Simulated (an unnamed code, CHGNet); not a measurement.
# Fluorite CoSi₂, enthalpy of formation

Reference value: -0.362 ± 0.01 eV/atom (measured, 298 K, copied from a table, unchecked, not corrected to a static lattice; as tabulated in Wang et al. (2021), doi:10.1038/s41598-021-94550-5).

What do CHGNet-r²SCAN, LDA, PBE, PBEsol-D3(BJ), r²SCAN give, and how far is each from the reference?


| level (code) | value (eV/atom) | difference (eV/atom) |
|---|---|---|
| CHGNet-r²SCAN | -0.442 | -0.080 |
| LDA (unnamed code) | -0.621 | -0.259 |
| PBE (unnamed code) | -0.468 | -0.106 |
| PBEsol-D3(BJ) (unnamed code) | -0.665 | -0.303 |
| r²SCAN (unnamed code) | -0.411 | -0.049 |

Once the reference is moved by up to 0.100 eV/atom (a margin picked here for doubts on the reference and the settings, and for temperature and zero-point motion) and values within 0.010 eV/atom count as equal, the nearest can be r²SCAN (-0.049 eV/atom), CHGNet-r²SCAN (-0.080 eV/atom) or PBE (-0.106 eV/atom). Among them PBEsol-D3(BJ) (-0.303 eV/atom) misses by most.

The measured value isn't corrected to a static lattice, so vibrations enter the comparison.  Each level is taken at its own relaxed cell. The unnamed code's density-functional and Hartree–Fock values are scalar-relativistic unless marked +SOC, with PAW data made under PBE.

Machine-learned potentials (CHGNet-r²SCAN) are trained on DFT data: a solid inside that data is no test of them.

Differences are worked out from the printed values.

The unnamed code is a quantum-chemistry and plane-wave program.
